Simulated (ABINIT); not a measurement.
Troubleshooting ABINIT: a failed run on Sr2Rh (Fm-3m, 3 atoms in the cell). The aim is a self-consistent single point with DFT, PBEsol, plane waves, norm-conserving pseudopotentials (PseudoDojo nc-sr-04 PBEsol standard).

Cell that was meant: a = 5.1632 Å, b = 5.1632 Å, c = 5.1632 Å, α = 60.00°, β = 60.00°, γ = 60.00°.

Part of the input:

```
kptopt 1
ngkpt 5 5 5
nshiftk 1
shiftk 0.5 0.5 0.5
nstep 50
toldfe 1.0e-09
prtwf 0
```

Log, with long lists cut:

```
 inpspheads: deduce mpsang = 3, n1xccc = 2501.

=======================================================
 invars1m : enter jdtset= 0
  xred   is defined in input file
 ingeo: takes atomic coordinates from input array xred

--- !COMMENT
src_file: m_symfind.F90
src_line: 823
message: |
    The tolerance on symmetries =   1.000E-05 is bigger than 1.0e-8.
   [... lines left out ...]
    symmetrized before storing them in the dataset internal variable.
    So, do not be surprised by the fact that your input variables (xcart, xred, ...)
    do not correspond exactly to the ones echoed by ABINIT, the latter being used to do the calculations.
    This is not a problem per se.
    Still, in order to avoid this symmetrization (e.g. for specific debugging/development), decrease tolsym to 1.0e-8 or lower,
    or (much preferred) use input primitive vectors that are accurate to better than 1.0e-8.
    This message will only be printed once, even if there are other datasets where tolsym is bigger than 1.0e-8.
...

 symlatt: the Bravais lattice is cF (face-centered cubic)
 symspgr: spgroup= 225  Fm -3 m   (=Oh^5)
 symspgr: optical characteristics = isotropic

--- !ERROR
src_file: m_symkpt.F90
src_line: 258
mpi_rank: 0
message: |
    Chksymbreak = 1. It has been observed that the k point grid is not symmetric:
    for the symmetry number: 3
    with symrec= 0 0 1 -1 -1 -1 1 0 0
    the symmetric of the k point number: 125 with components:    -1.000000E-01   -1.000000E-01   -1.000000E-01
    does not belong to the k point grid.
    Read the description of the input variable chksymbreak,
    You might switch it to zero, or change your k point grid to one that is symmetric.
...

 abinit_abort: decision taken to exit. Check above messages for more info
Abort(13) on node 0 (rank 0 in comm 0): application called MPI_Abort(MPI_COMM_WORLD, 13) - process 0

--- !ERROR
src_file: m_symkpt.F90
src_line: 258
mpi_rank: 0
message: |
    Chksymbreak = 1. It has been observed that the k point grid is not symmetric:
    for the symmetry number: 3
    with symrec= 0 0 1 -1 -1 -1 1 0 0
    the symmetric of the k point number: 125 with components:    -1.000000E-01   -1.000000E-01   -1.000000E-01
    does not belong to the k point grid.
    Read the description of the input variable chksymbreak,
    You might switch it to zero, or change your k point grid to one that is symmetric.
...
```

Problem. From the messages shown, name the fault and mend the input.

Solution. The fault is the k-point shift: on the primitive fcc cell, a grid shifted by 0.5 0.5 0.5 lacks the full symmetry of the crystal; here the program stops on it instead of giving results. To fix it, choose a grid that keeps the symmetry, such as an unshifted one centred on Γ. The program stopped before any SCF iteration.

The sound input it was made from differs as follows (other fixes are possible):
```diff
-shiftk 0.5 0.5 0.5
+shiftk 0 0 0
```

With that input, the run converged in 20 iterations: free energy E − TS -5051.02 eV; Fermi level (on the code's own zero) 6.54 eV; pressure -1.33 GPa (DFT, PBEsol, plane waves, norm-conserving pseudopotentials (PseudoDojo nc-sr-04 PBEsol standard)).

On the sound input: the starting cell comes from a database of computed structures (which also holds hypothetical and non-ambient phases and stackings), without a prior relaxation at this level. Spin polarisation is off.
